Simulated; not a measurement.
The reference is MgSe in the rock salt structure (space group Fm-3m, No. 225; a = 5.5080 Å). Axes: x, y, z lie along the cube axes.

Method: plane-wave PAW DFT at the PBE level (unnamed code 420 eV), no SOC.

Strains are applied to the cell and any free atomic positions relax.

One change was made to it. Results:

```json
[
 {"quantity": "band gap", "base": "1.77 eV", "after": "1.60 eV"},
 {"quantity": "valence-band top at Γ (three highest levels, from the VBM)", "base": "0.00, 0.00, 0.00 eV", "after": "0.00, -0.14, -0.14 eV"},
 {"quantity": "electron mass", "base": "0.48 mₑ along k, 0.24 mₑ across (at X)", "after": "0.46 mₑ along k, 0.24 mₑ across (at X)"}
]
```

Question: Name the change that was made.
A. uniaxial strain ε_zz = +0.50 %
B. uniaxial strain ε_zz = −1.50 %
C. uniaxial strain ε_zz = +2.00 %
D. uniaxial strain ε_zz = −3.00 %
E. uniaxial strain ε_zz = +3.00 %

Answer: E, uniaxial strain ε_zz = +3.00 %. For comparison, the band gap in the other runs: uniaxial strain ε_zz = −3.00 % gives 1.69 eV; uniaxial strain ε_zz = +2.00 % gives 1.65 eV; uniaxial strain ε_zz = −1.50 % gives 1.73 eV; uniaxial strain ε_zz = +0.50 % gives 1.74 eV.

Masses are band curvatures over ±0.01 Å⁻¹ around the edge. Along k means along the line from Γ to the band edge. Stability against distortions was not tested.
